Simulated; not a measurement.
hypothetical R-3m LaAgS2 with two functionals

Consider LaAgS2 (space group R-3m, No. 166; a = 4.271 Å, c = 17.763 Å (hexagonal axes); a hypothetical phase, not in the database extracts checked).

(Cell as relaxed with PBE.)

Levels (PAW): PBE (420 eV, no spin-orbit coupling); r2SCAN (500 eV, scalar-relativistic without spin-orbit coupling).

Each level relaxes its own structure.

| quantity | PBE | r2SCAN |
|---|---|---|
| volume per atom | 23.39 Å³ | 23.30 Å³ |
| lattice parameter a | 4.271 Å | 4.260 Å |
| lattice parameter c | 17.763 Å | 17.791 Å |
| band gap | 2.25 eV | 2.60 eV |
| gap character | indirect, F–Γ (50 % along) → F–Γ (42 % along) | indirect, T–H₂ (82 % along) → F |

PBE's volume per atom lies 0.09 Å³ above r2SCAN's (0.4 %); PBE's lattice parameter a lies 0.0115 Å above r2SCAN's (0.3 %); PBE's lattice parameter c lies 0.0286 Å below r2SCAN's (0.2 %); PBE's band gap lies 0.345 eV below r2SCAN's; both gaps are indirect, but the band edges lie at different k-points. The smallest direct gaps, 2.26 eV (PBE) and 2.62 eV (r2SCAN), are barely larger, so these positions rest on very small energy differences. Neither level is exact; r2SCAN is the comparison here, not a measurement.

Whether these cells are dynamically stable was not tested.
